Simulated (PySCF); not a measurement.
PySCF 2.14.0, PBE/def2-svp, df: Cr(O)2(F)(Me) ([CH3][Cr](=[O])(=[O])[F]), 8 atoms. The geometry is a generated start, not checked to be a minimum at this level.

```yaml
task: energy
method: pbe
basis: def2-svp
two_electron_scheme: density fitting
mol.max_memory: 3000 MB
mf.max_cycle: 100
mf.conv_tol: 1e-09 (default)
mf.grids.level: 3 (default)
basis_functions: 102
grid_points: 106872
```

```xyz
8

Cr     0.6963    -0.8608     0.1839
O      1.7424    -0.4165    -0.8567
O      0.9831    -0.4841     1.6508
F     -0.3266    -2.1140    -0.1603
C     -0.6019     0.7673    -0.1590
H     -0.1182     1.7175     0.0537
H     -1.4679     0.6475     0.4940
H     -0.9072     0.7432    -1.2064
```

Charge 0 and multiplicity 1 are set for this test and not shown to be the ground state.

With the defaults (mf.DIIS = CDIIS, mf.diis_space = 8, mf.level_shift = 0, mf.diis = true, mf.damp = 0, mf.diis_start_cycle = 1, mf.init_guess = minao, mf.diis_damp = 0) it converges in 16 Fock builds. One run each on 2 threads, 1 BLAS thread, with these changes:
- mf.diis = false, mf.damp = 0.7, mf.diis_start_cycle = 999
- mf.DIIS = ADIIS
- mf.init_guess = sap
- mf.diis = false
- mf.diis_space = 3
- mf.diis_damp = 0.3
- mf.DIIS = EDIIS
- mf.level_shift = 1 Hartree
- mf.diis_space = 12
- mf.damp = 0.3, mf.diis_start_cycle = 4

Q: Which of these changes keep the SCF from converging, or lead it to another solution?

A: No convergence: mf.DIIS = ADIIS; mf.DIIS = EDIIS; mf.diis_space = 3; mf.level_shift = 1 Hartree; mf.diis = false; mf.diis = false, mf.damp = 0.7, mf.diis_start_cycle = 999 (the run ends without SCF convergence in 100 cycles). The rest reach the solution of the defaults.

```json
[
 {"setting": "mf.diis_damp = 0.3", "Fock builds": "14", "end": "same solution"},
 {"setting": "mf.diis_space = 12", "Fock builds": "15", "end": "same solution"},
 {"setting": "the defaults", "Fock builds": "16", "end": "same solution"},
 {"setting": "mf.init_guess = sap", "Fock builds": "21", "end": "same solution"},
 {"setting": "mf.damp = 0.3, mf.diis_start_cycle = 4", "Fock builds": "26", "end": "same solution"},
 {"setting": "mf.level_shift = 1 Hartree", "Fock builds": "65", "end": "no convergence"},
 {"setting": "mf.DIIS = ADIIS", "Fock builds": "101", "end": "no convergence"},
 {"setting": "mf.DIIS = EDIIS", "Fock builds": "101", "end": "no convergence"},
 {"setting": "mf.diis_space = 3", "Fock builds": "101", "end": "no convergence"},
 {"setting": "mf.diis = false", "Fock builds": "101", "end": "no convergence"},
 {"setting": "mf.diis = false, mf.damp = 0.7, mf.diis_start_cycle = 999", "Fock builds": "101", "end": "no convergence"}
]
```
